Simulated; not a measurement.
We look at the formation energy of Fe_Al in AlFe (CsCl type, Pm-3m). Reaction: 8 AlFe (CsCl type) + Fe (bcc) → cell A + Al (fcc).

Cell A: a supercell of 16 sites of AlFe (CsCl type, Pm-3m) with Fe on an Al site (8 Fe at 2.45 Å); spin state with PBE: net moment 6.1 μB a cell, k-point mesh 8×8×8.
```yaml
crystal:
  lattice:
    - [5.75219, 0.00000, 0.00000]
    - [0.00000, 5.75219, 0.00000]
    - [0.00000, 0.00000, 5.75219]
  atoms:
    - { symbol: Fe, position: [0.24605, 0.24605, 0.24605] }
    - { symbol: Fe, position: [0.00000, 0.00000, 0.00000] }
    - { symbol: Fe, position: [0.24605, 0.24605, 0.75395] }
    - { symbol: Al, position: [0.00000, 0.00000, 0.50000] }
    - { symbol: Fe, position: [0.24605, 0.75395, 0.24605] }
    - { symbol: Al, position: [0.00000, 0.50000, 0.00000] }
    - { symbol: Fe, position: [0.24605, 0.75395, 0.75395] }
    - { symbol: Al, position: [0.00000, 0.50000, 0.50000] }
    - { symbol: Fe, position: [0.75395, 0.24605, 0.24605] }
    - { symbol: Al, position: [0.50000, 0.00000, 0.00000] }
    - { symbol: Fe, position: [0.75395, 0.24605, 0.75395] }
    - { symbol: Al, position: [0.50000, 0.00000, 0.50000] }
    - { symbol: Fe, position: [0.75395, 0.75395, 0.24605] }
    - { symbol: Al, position: [0.50000, 0.50000, 0.00000] }
    - { symbol: Fe, position: [0.75395, 0.75395, 0.75395] }
    - { symbol: Al, position: [0.50000, 0.50000, 0.50000] }
```

Reference: Al (fcc, Fm-3m), 1 atom in the cell, k-point mesh 26×26×26 on the run's own vectors. Conventional cell: a = 4.0416 Å, b = 4.0416 Å, c = 4.0416 Å, α = 90.00°, β = 90.00°, γ = 90.00°.

Reference: AlFe (CsCl type, Pm-3m), 16 atoms in the cell, a perfect crystal on lattice vectors that match the other cells'; spin state with PBE: parallel moments, net moment 5.6 μB a cell, k-point mesh 8×8×8 on the run's own vectors.

Reference: Fe (bcc, Im-3m), 1 atom in the cell; spin state with PBE: net moment 2.2 μB a cell, k-point mesh 30×30×30 on the run's own vectors. Conventional cell: a = 2.8320 Å, b = 2.8320 Å, c = 2.8320 Å, α = 90.00°, β = 90.00°, γ = 90.00°.

Plane-wave PAW calculations with the program, its default PAW set, cutoff 420 eV. The structures are at rest with PBE, within the held lattices. Neutral cells; Fermi-Dirac smearing of at most 0.10 eV in the solids, energies taken to zero width. A dispersion term (D3(BJ), or D4 for r2SCAN) was computed beside these levels and is taken off wherever the name lacks it. Static lattices, no vibrational contributions. Cells are local rest points, mostly with their start's symmetry. Spin states are those reached from the starting moments, not proven ground states. Values are for these cell sizes. The cell is small for its defects, so this is an ordered compound on the host's lattice rather than an isolated defect. The value holds for the reservoirs listed; other chemical potentials shift it. Where moments are parallel, another order may lie lower. Cell A has symmetry Pm-3m and got no random move, so less symmetric positions, which may lie lower, weren't tried.

Problem. What value does PBE give?

Solution. 0.67 eV, for 8 AlFe (CsCl type) + Fe (bcc) → cell A + Al (fcc).
